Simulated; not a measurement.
**BaTe, response to strain**

Start from BaTe in the rock salt structure (space group Fm-3m, No. 225).

```
BaTe
1.0
    0.00000     3.47069     3.47069
    3.47069     0.00000     3.47069
    3.47069     3.47069     0.00000
Ba Te
1 1
Cartesian
  0.00000   0.00000   0.00000
  3.47069   3.47069   3.47069
```

Cartesian axes are those of the cell as printed.

Strains are applied to the cell and any free atomic positions relax; under biaxial strain the out-of-plane vector relaxes too.

The values are results of PBEsol, spin-orbit coupling left out, not measurements.

| biaxial strain, plane normal [001], relaxed out of plane (%) | out-of-plane strain (%) |
|---|---|
| 0 | 0.00 |
| 0.5 | ? |
| 1 | -0.23 |
| 1.5 | -0.35 |
| 2 | -0.46 |
| 2.5 | -0.58 |
| 3 | -0.69 |

Question: Fit ε⊥ = −νε + γε² (strains in %) to the rows shown and predict the withheld row.

Answer: Least squares on the printed values gives ν = 0.23 (the biaxial Poisson response) and γ = 0.001 (largest residual 0.00 %); this predicts -0.12 %, and the run gives -0.11 %, in agreement.

No phonon test of stability was made.
